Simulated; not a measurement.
Take YN in the rock salt structure (space group Fm-3m, No. 225; a = 4.820 Å) as the base.

Structures relaxed with DFT with LDA, PAW potentials and a 420 eV plane-wave cutoff, without spin-orbit coupling.

Base:

Simulated powder pattern, Cu Kα1, λ = 1.54056 Å (kinematic, ideal powder, no thermal factors, no anomalous dispersion; the 10 strongest lines at most, above 2 %, up to 2θ = 90°):

| 2θ (°) | I/Imax (%) | hkl |
|---|---|---|
| 32.14 | 100 | (111) |
| 37.28 | 92 | (200) |
| 53.75 | 61 | (220) |
| 64.02 | 44 | (311) |
| 67.23 | 20 | (222) |
| 79.47 | 9.3 | (400) |
| 88.31 | 20 | (331) |

One thing is altered: every lattice vector is shortened by 3.00 %; the atoms relax in the strained cell.

After the change:

Simulated powder pattern, Cu Kα1, λ = 1.54056 Å (kinematic, ideal powder, no thermal factors, no anomalous dispersion; the 10 strongest lines at most, above 2 %, up to 2θ = 90°):

| 2θ (°) | I/Imax (%) | hkl |
|---|---|---|
| 33.16 | 100 | (111) |
| 38.48 | 91 | (200) |
| 55.55 | 59 | (220) |
| 66.25 | 43 | (311) |
| 69.60 | 19 | (222) |
| 82.45 | 9.2 | (400) |

The indices refer to the base's conventional cell; one index is shown for lines that coincide.

Whether these cells are dynamically stable was not tested. The final runs are not spin-polarised.
